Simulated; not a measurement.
Cell and atoms of amorphous Al28O43K2:

```yaml
crystal:
  lattice:
    - [9.22753, 0.07318, 0.02235]
    - [0.07318, 9.41637, -0.45555]
    - [0.02235, -0.45555, 9.57271]
  atoms:
    - { symbol: Al, position: [0.83777, 0.11164, 0.75146] }
    - { symbol: Al, position: [0.07816, 0.33124, 0.86267] }
    - { symbol: Al, position: [0.04187, 0.04777, 0.01772] }
    - { symbol: Al, position: [0.70305, 0.09163, 0.23228] }
    - { symbol: Al, position: [0.17545, 0.82861, 0.39087] }
    - { symbol: Al, position: [0.01424, 0.82499, 0.64206] }
    - { symbol: Al, position: [0.56471, 0.06971, 0.90127] }
    - { symbol: Al, position: [0.53324, 0.63262, 0.82136] }
    - { symbol: Al, position: [0.63597, 0.36369, 0.77323] }
    - { symbol: Al, position: [0.86570, 0.53881, 0.74229] }
    - { symbol: Al, position: [0.69750, 0.56437, 0.06032] }
    - { symbol: Al, position: [0.90100, 0.83553, 0.18949] }
    - { symbol: Al, position: [0.35792, 0.10193, 0.15388] }
    - { symbol: Al, position: [0.83974, 0.30778, 0.49502] }
    - { symbol: Al, position: [0.39633, 0.58966, 0.24114] }
    - { symbol: Al, position: [0.32126, 0.85823, 0.79782] }
    - { symbol: Al, position: [0.40250, 0.36158, 0.99616] }
    - { symbol: Al, position: [0.03099, 0.26506, 0.24024] }
    - { symbol: Al, position: [0.52768, 0.82535, 0.07509] }
    - { symbol: Al, position: [0.81951, 0.30568, 0.02218] }
    - { symbol: Al, position: [0.23221, 0.80577, 0.07580] }
    - { symbol: Al, position: [0.38842, 0.59647, 0.52588] }
    - { symbol: Al, position: [0.09241, 0.11054, 0.54147] }
    - { symbol: Al, position: [0.56345, 0.35137, 0.28549] }
    - { symbol: Al, position: [0.79886, 0.83952, 0.88379] }
    - { symbol: Al, position: [0.04968, 0.54498, 0.14974] }
    - { symbol: Al, position: [0.28932, 0.36006, 0.69173] }
    - { symbol: Al, position: [0.06894, 0.53147, 0.48367] }
    - { symbol: O, position: [0.22438, 0.62278, 0.12192] }
    - { symbol: O, position: [0.95518, 0.00589, 0.62290] }
    - { symbol: O, position: [0.91283, 0.90358, 0.02069] }
    - { symbol: O, position: [0.52834, 0.47935, 0.92580] }
    - { symbol: O, position: [0.55437, 0.67275, 0.17231] }
    - { symbol: O, position: [0.67251, 0.53670, 0.70735] }
    - { symbol: O, position: [0.71348, 0.25731, 0.36875] }
    - { symbol: O, position: [0.06817, 0.45304, 0.30563] }
    - { symbol: O, position: [0.15708, 0.22661, 0.67823] }
    - { symbol: O, position: [0.50314, 0.16248, 0.26650] }
    - { symbol: O, position: [0.47343, 0.32017, 0.67730] }
    - { symbol: O, position: [0.50933, 0.50924, 0.39857] }
    - { symbol: O, position: [0.01693, 0.37499, 0.05706] }
    - { symbol: O, position: [0.03080, 0.72323, 0.46969] }
    - { symbol: O, position: [0.78170, 0.25578, 0.65754] }
    - { symbol: O, position: [0.87846, 0.64622, 0.14927] }
    - { symbol: O, position: [0.62503, 0.98793, 0.06065] }
    - { symbol: O, position: [0.21654, 0.00141, 0.44923] }
    - { symbol: O, position: [0.66956, 0.72343, 0.94567] }
    - { symbol: O, position: [0.44551, 0.98871, 0.78053] }
    - { symbol: O, position: [0.37084, 0.91200, 0.16787] }
    - { symbol: O, position: [0.89498, 0.48556, 0.54132] }
    - { symbol: O, position: [0.09034, 0.84589, 0.22269] }
    - { symbol: O, position: [0.00034, 0.21746, 0.42081] }
    - { symbol: O, position: [0.39834, 0.40657, 0.17858] }
    - { symbol: O, position: [0.87442, 0.16916, 0.14540] }
    - { symbol: O, position: [0.80176, 0.45984, 0.91429] }
    - { symbol: O, position: [0.31869, 0.70000, 0.38856] }
    - { symbol: O, position: [0.18077, 0.92335, 0.94731] }
    - { symbol: O, position: [0.77250, 0.93254, 0.29564] }
    - { symbol: O, position: [0.42144, 0.17545, 0.00032] }
    - { symbol: O, position: [0.39657, 0.75208, 0.93818] }
    - { symbol: O, position: [0.68506, 0.22052, 0.89318] }
    - { symbol: O, position: [0.97307, 0.16584, 0.88593] }
    - { symbol: O, position: [0.89410, 0.73445, 0.74730] }
    - { symbol: O, position: [0.72588, 0.97240, 0.79198] }
    - { symbol: O, position: [0.24102, 0.48308, 0.55903] }
    - { symbol: O, position: [0.44476, 0.69596, 0.67708] }
    - { symbol: O, position: [0.19357, 0.82055, 0.67129] }
    - { symbol: O, position: [0.03812, 0.47817, 0.77427] }
    - { symbol: O, position: [0.69473, 0.40275, 0.15046] }
    - { symbol: O, position: [0.16228, 0.14396, 0.15292] }
    - { symbol: O, position: [0.26165, 0.38116, 0.88146] }
    - { symbol: K, position: [0.48700, 0.06111, 0.53044] }
    - { symbol: K, position: [0.71550, 0.70385, 0.45938] }
```

Methods: PBE, scalar-relativistic without spin-orbit coupling; r2SCAN, scalar-relativistic without spin-orbit coupling; HSE06, scalar-relativistic without spin-orbit coupling. Neutral PBE cell, which sets geometry, pressure and energy: sampling: a 2×2×2 Γ-centred mesh; Fermi-Dirac width 0.02 eV; no spin polarisation. Exact exchange is cut at the faces of this 9 Å cell, which leaves hybrid gaps a finite-size error.

It comes from a melt-quench run on a machine-learned potential (CHGNet), relaxed afterwards by DFT. O atoms were pushed apart under 1.9 Å during the dynamics, to hinder bonds among them. The hot cell started wider than the set density and was brought back towards it in steps. It is the lowest in DFT energy of 2 quenches. It is a model cell: composition and starting density were chosen by hand, and all elements were melted together. No dispersion term was used. Its density started from a set value of 3.04 and ended at 3.04 g/cm³. The quench (nominally 340 K/ps over its main leg) was far faster than any real one, so the model tends to hold more defects than a real film. One small periodic cell is one sample of the glass; other quenches scatter about these values. The volume was held where the preparation left it and the shape relaxed.

**Question.** Give the pressure and the spacing of the highest filled and lowest empty levels.

**Answer.** 
- Pressure on a 2×2×2 Γ-centred mesh: 2.29 GPa
- Largest force and stress component on that mesh (the relaxation ran on the zone centre alone): 0.04 eV/Å and 2.3 GPa
- Level gap on a 2×2×2 Γ-centred mesh (PBE): 3.16 eV
- Level gap at the zone centre (PBE): 3.15 eV
- Level gap at the zone centre (r2SCAN): 3.77 eV
- Level gap at the zone centre (HSE06): 4.84 eV
- Distance between the nearest levels spread over more than a fifth of the atoms or a third of the atoms of their main element (six at least) (PBE, zone centre): 3.94 eV

**Question.** At PBE and the zone centre, how localised are the states just below and above the Fermi level (participation number: the atoms over which a state spreads)?

**Answer.** The highest filled state is spread over 2.6 atoms' worth, largest on O48, with weights by element (charge in smoothed Voronoi cells) O 0.95, Al 0.05, K 0.00. The lowest empty state is spread over 65.2 atoms' worth, largest on Al26, with weights by element (charge in smoothed Voronoi cells) O 0.59, Al 0.37, K 0.05.

At PBE the levels at the filled edge of the gap are localised (band-tail or defect states), and the nearest spread-out levels lie 3.9 eV apart at the zone centre.

Cut-offs for bonds: Al-Al 2.66 Å, Al-O 2.36 Å, Al-K 3.56 Å, O-O 1.58 Å, O-K 3.23 Å, K-K 4.47 Å. Two cations that share two anions don't count as bonded, nor two that share one unless they lie closer than Al-Al 2.59 Å, Al-K 3.47 Å, K-K 4.34 Å.

Added carriers, by PBE, scalar-relativistic without spin-orbit coupling run with an electronic-structure code on the zone centre alone. Charged cells keep the cell fixed and stand in a uniform background, with no image correction, at a width of 0.01 eV; where the count is odd the moment is locked at 1 μB, unless the neutral cell bore moments. Each starts from the undistorted neutral geometry alone. PBE's self-interaction favours spread-out carriers, so it can miss traps that a hybrid finds.

**Question.** What happens at PBE when the cell takes an extra electron and the atoms relax?

**Answer.** Relaxation lowers the charged cell by 0.01 eV. The largest moves are K73 0.02 Å, K72 0.02 Å, O66 0.02 Å, O39 0.01 Å. The level that holds the added charge spreads over 64.7 atoms' worth, most on Al26 (weight 0.03): a carrier spread over the cell. No bond crosses its cut-off with a change of over 0.15 Å (metal-metal contacts aside). Made neutral again at that geometry, the cell lies +0.01 eV from the neutral start.

**Question.** What happens at PBE when the cell takes a hole and the atoms relax?

**Answer.** Relaxation lowers the charged cell by 0.37 eV. The largest moves are O68 0.51 Å, O37 0.19 Å, O50 0.18 Å, O67 0.17 Å. The level that was emptied spreads over 2.8 atoms' worth, most on O68 (weight 0.47): a localised (trapped) carrier, which neighbours of that atom can share. No bond crosses its cut-off with a change of over 0.15 Å (metal-metal contacts aside). Made neutral again at that geometry, the cell lies +1.35 eV from the neutral start.
